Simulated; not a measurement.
**Response to strain in BaSi2**

Start from BaSi$_{2}$ (space group P-3m1, No. 164; a = 4.037 Å, c = 5.195 Å; a cell from a computed database, its experimental status unchecked; relaxed with 0.1 eV smearing). Axes: x lies along a and z along c of the hexagonal cell.

Strains are applied to the cell and any free atomic positions relax; under biaxial strain the out-of-plane vector relaxes too; under stress the whole cell relaxes.

The values are results of plane-wave PAW DFT at the PBEsol level (unnamed code 420 eV), scalar-relativistic without spin-orbit coupling, not measurements.

Notes on the quantities. pressure: mean of the normal stresses, compression positive; energy relative to the base: free energy F.

```json
[
 {"case": "base", "pressure": "0.0 GPa", "shortest interatomic distance": "2.409 Å", "energy relative to the base": "0 meV/atom", "space group": "P-3m1 (No. 164)"},
 {"case": "biaxial strain +0.99 %, plane normal [001], relaxed out of plane", "pressure": "-0.8 GPa", "shortest interatomic distance": "2.425 Å", "energy relative to the base": "–", "space group": "P-3m1 (No. 164)"},
 {"case": "isotropic strain +0.94 %", "pressure": "-1.5 GPa", "shortest interatomic distance": "2.435 Å", "energy relative to the base": "+3.5 meV/atom", "space group": "P-3m1 (No. 164)"},
 {"case": "uniaxial strain ε_zz = −2.03 %", "pressure": "1.0 GPa", "shortest interatomic distance": "2.396 Å", "energy relative to the base": "+2.5 meV/atom", "space group": "P-3m1 (No. 164)"},
 {"case": "uniaxial stress, 5 GPa tension along x", "pressure": "–", "shortest interatomic distance": "2.399 Å", "energy relative to the base": "+48 meV/atom", "space group": "Cmmm (No. 65)"}
]
```

Under 5 GPa tension along x the buckled silicon layers become flat and the cell stretches from 4.037 to 4.510 Å along x. That row is thus a change of structure, not a small elastic response of the P-3m1 phase. Beyond what the load breaks, stability against distortions was not tested. All final runs are without spin polarisation.
